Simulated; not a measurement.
zinc blende ZnSe, (110) cell, on its own PBE lattice.

```yaml
crystal:
  lattice:
    - [4.05397, 0.00000, 0.00000]
    - [0.00000, 5.73216, 0.00000]
    - [0.00000, 0.00000, 4.05397]
  atoms:
    - { symbol: Zn, position: [0.00000, 0.00000, 0.00000] }
    - { symbol: Se, position: [0.50000, 0.25000, 0.00000] }
    - { symbol: Zn, position: [0.50000, 0.50000, 0.50000] }
    - { symbol: Se, position: [0.00000, 0.75000, 0.50000] }
```

Values marked by level come from PBE (plane waves to 420 eV, PAW); r2SCAN (plane waves to 500 eV, PAW); PBE with spin-orbit coupling (plane waves to 420 eV, PAW); HSE06 (plane waves to 420 eV, PAW); HSE06 with spin-orbit coupling (plane waves to 420 eV, PAW). Geometries and values that name no level are of the first. Values not marked SOC have no spin–orbit coupling; PBE gaps are too small against experiment. Its k-point mesh 8×6×8, Fermi–Dirac width 0.01 eV. HSE06 ran on meshes of its own (5×4×5, 4×3×4); its edges and gaps are taken over the mesh and over extra points off it, mostly where PBE has its edges.

All levels ran on one geometry.

| level | mesh | gap (eV) | valence edge over the mean potential (eV) | conduction edge (eV) |
|---|---|---|---|---|
| PBE | 8×6×8 | 1.15 | 1.37 | 2.52 |
| r2SCAN | 8×6×8 | 1.72 | 1.06 | 2.77 |
| HSE06 | 5×4×5 | … | … | … |
| PBE+SOC | 8×6×8 | 1.03 | 1.49 | 2.52 |
| HSE06+SOC | 4×3×4 | … | … | … |

Question: What belongs in the gaps?

Answer: 
- HSE06, gap (eV): 2.25
- HSE06, valence edge over the mean potential (eV): 0.74
- HSE06, conduction edge (eV): 2.99
- HSE06+SOC, gap (eV): 2.12
- HSE06+SOC, valence edge over the mean potential (eV): 0.88
- HSE06+SOC, conduction edge (eV): 3.00

Question: How far does the split-off band lie under the valence top at Γ?

Answer: 0.38 eV (PBE+SOC), 0.43 eV (HSE06+SOC).
